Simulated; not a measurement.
A 16-atom cell of Zn(S,Se) started in the zinc blende structure, site fractions S 0.750, Se 0.250, short-range order -0.11 in the first shell of the mixed sites (0 is random, a negative value favours unlike neighbours), space group Amm2 at the end, an ordered arrangement that its symmetry holds. The mixed sublattice has 8 sites.

The mixing enthalpy is taken against the end members in the zinc blende type, relaxed in the same cell and mesh.

Values marked by level come from PBE (plane waves to 420 eV, PAW); HSE06 (plane waves to 420 eV, PAW). Geometries and values that name no level are of the first. No spin–orbit coupling; PBE gaps are too small against experiment. Its k-point mesh 4×4×4, Fermi–Dirac width 0.01 eV. HSE06 ran on meshes of its own (3×3×3); its edges and gaps are taken over the mesh and over extra points off it, mostly where PBE has its edges.

| cell | energy at zero smearing (eV) | PBE gap (eV) |
|---|---|---|
| ZnS | -33781.873 | 2.009 |
| ZnSe | -70316.291 | 1.150 |
| Zn4S3Se | -42915.331 | 1.608 |

Problem. Work out the mixing enthalpy per mixed site and the interaction parameter Ω of a regular solution, and the gap bowing b.

Solution. With x = 2/8 of the second end member, ΔH = [-42915.331 − 6/8 × (-33781.873) − 2/8 × (-70316.291)] / 8 = 18 meV against the separate end members. Ω = ΔH / x(1 − x) = 98 meV. b = [0.750 × 2.009 + 0.250 × 1.150 − 1.608] / x(1 − x) = 1.0 eV, from this one cell.
